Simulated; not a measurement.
Consider the following.

```
CELL_PARAMETERS angstrom
      0.00000     2.24906     2.24906
      2.24906     0.00000     2.24906
      2.24906     2.24906     0.00000
ATOMIC_POSITIONS crystal
  Ga 0.00000 0.00000 0.00000
  N  0.25000 0.25000 0.25000
```

Method: PBE with spin-orbit coupling, rigid bands (plane waves, PAW). Geometry: cell and atoms relaxed with PBEsol.

### Question
Predict the hole conductivity mass (n e² τ/σ) at 300 K, by direction if it differs.

### Answer
0.98 mₑ.

### Question
Predict the electron conductivity mass (n e² τ/σ) at 300 K, by direction if it differs.

### Answer
0.171 mₑ.

### Question
And the band gap?

### Answer
1.75 eV at this level; semilocal functionals usually fall short of the measured gap.

Rigid bands, one relaxation time for all states, no polarons. Geometry: cell and atoms relaxed with PBEsol.

GaN (F-43m) is not the form stable at room temperature and pressure; it is a metastable, high-pressure, high- or low-temperature or hypothetical form.
